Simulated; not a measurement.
## TaAs: x(N) = 0.5, 8 atoms, Cm

Start from TaAs (space group I4_1md, No. 109; a = 3.4419 Å, c = 11.7123 Å).

The other end (x = 1) is TaN (space group I4_1md, No. 109; a hypothetical phase, not in the database extracts checked): 10.77 Å³/atom, gap 0.79 eV; this end may not be an ambient phase.

Now apply this change: N replaces 50.0 % of the As, ordered in a cell of 8 atoms (starting symmetry Cm) and fully relaxed.

Calculations: DFT with r2SCAN, PAW potentials and a 500 eV plane-wave cutoff, spin-orbit coupling left out. Settings: 15×15×8 k-points, 0.05 eV Fermi–Dirac smearing, for the changed cell.

| quantity | base | changed | shift |
|---|---|---|---|
| volume per atom | 17.34 Å³ | 13.93 Å³ | -3.41 Å³ |
| density | 12.25 g/cm³ | 13.43 g/cm³ | +1.18 g/cm³ |
| band gap | zero | zero | – |
| deviation of the volume from the linear (Vegard-type) interpolation | – | -0.9 % | – |

Cost of the whole job for the changed cell (relaxation, final SCF and bands): around 40 core-minutes (rough).

These are small ordered cells, not random alloys; other orderings at the same x differ. Spin-orbit coupling, missing from the scalar runs, can matter with Ta. Stability against distortions was not tested. The final runs are not spin-polarised. TaAs is a known Weyl semimetal, so its zero gap is real; that of Ta2AsN can be the functional's error rather than a property of the material.
